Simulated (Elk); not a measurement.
Band structure of FeAl (P1, 2 atoms in the cell).

```
CELL_PARAMETERS angstrom
      2.91000     0.00000     0.00000
      0.00000     2.91000     0.00000
      0.00000     0.00000     2.91000
ATOMIC_POSITIONS crystal
  Al 0.50361 0.49765 0.50212
  Fe 0.99639 0.00235 0.99788
```

Level of theory: PBE, all-electron FP-LAPW, Elk's shipped species files, APW+lo basis with extra local orbitals in Elk.

Settings: xctype = 20; rgkmax = 8; swidth = 0.00367493 Ha; ngridk = 10 10 10; gmaxvr = 16 1/bohr; nxlo = 2; lorbcnd = true; lmaxi = 2; maxscl = 100.

The starting cell has typed, rounded lattice constants, without a prior relaxation at this level. Its atoms were displaced at random from the sites of space group no. 221. Spin polarisation is off. Values depend on the basis (sphere radii, cutoffs, local orbitals), which need not be converged.

Levels in eV from the Fermi level, bands 9 to 16:
```
point      9     10     11     12     13    14    15     16
-----  -----  -----  -----  -----  -----  ----  ----  -----
Γ      -2.12  -2.12   0.12   0.12   0.12  6.19  6.19   6.19
X      -5.79  -1.50  -0.84  -0.84   0.24  1.18  8.61  10.87
M      -2.22  -2.03  -2.02  -0.59  -0.59  0.78  3.32   4.14
R      -3.21  -3.21   0.82   0.82   2.99  2.99  2.99   3.92
```

Bands cross the Fermi level along this path, so the cell is metallic at this level.
